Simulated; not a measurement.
The starting structures come from a database of crystals and need not be the phases stable at ambient conditions.

By PBEsol, the system below comes out a metal.

# Open channels of RuN (F-43m, zinc blende, not sure to be the ambient phase, 2 atoms a cell, 11.9 Å³ an atom, -11 GPa at this level) against energy

Computed with PBEsol (plane waves, PAW).

Direction: normal of (111); mesh across the current 36×36; rigid bands, no spin-orbit coupling.

| E − E_F (eV) | G/A, both spins (10¹⁵ S/m²) |
|---|---|
| -1.5 | 1.1 |
| -1.3 | 1.3 |
| -1.1 | 1.4 |
| -0.9 | 0.40 |
| -0.7 | ? |
| -0.5 | 0.47 |
| -0.3 | 1.1 |
| -0.1 | 1.0 |
| 0.1 | 0.89 |
| 0.3 | 0.64 |
| 0.5 | ? |
| 0.7 | 0.50 |
| 0.9 | ? |
| 1.1 | ? |
| 1.3 | 1.1 |
| 1.5 | 1.3 |

Fill in the missing entries.


- -0.7, G/A, both spins (10¹⁵ S/m²): 0.14
- 0.5, G/A, both spins (10¹⁵ S/m²): 0.54
- 0.9, G/A, both spins (10¹⁵ S/m²): 0.73
- 1.1, G/A, both spins (10¹⁵ S/m²): 0.93
